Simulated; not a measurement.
## A computed series for TiC: response to strain

The parent structure is TiC in the rock salt structure (space group Fm-3m, No. 225; relaxed with 0.1 eV smearing).

```
TiC
1.0
    0.00000     2.16654     2.16654
    2.16654     0.00000     2.16654
    2.16654     2.16654     0.00000
Ti C
1 1
Direct
  0.00000   0.00000   0.00000
  0.50000   0.50000   0.50000
```

Cartesian axes are those of the cell as printed.

Strains are applied to the cell and any free atomic positions relax.

Computed with PBE (plane waves to 420 eV, PAW, without spin-orbit coupling).

Candidates:
(a) uniaxial strain ε_zz = +2.50 %
(b) uniaxial strain ε_zz = +1.00 %
(c) uniaxial strain ε_zz = +0.50 %

Notes on the quantities. energy relative to the base: free energy F.

**Question.** Order them by energy relative to the base, highest first.

**Answer.** (a) uniaxial strain ε_zz = +2.50 % (+9.2 meV/atom), (b) uniaxial strain ε_zz = +1.00 % (+1.6 meV/atom), (c) uniaxial strain ε_zz = +0.50 % (+0.4 meV/atom)

No phonon test of stability was made. The final runs are not spin-polarised.

The program is a quantum-chemistry and plane-wave code.
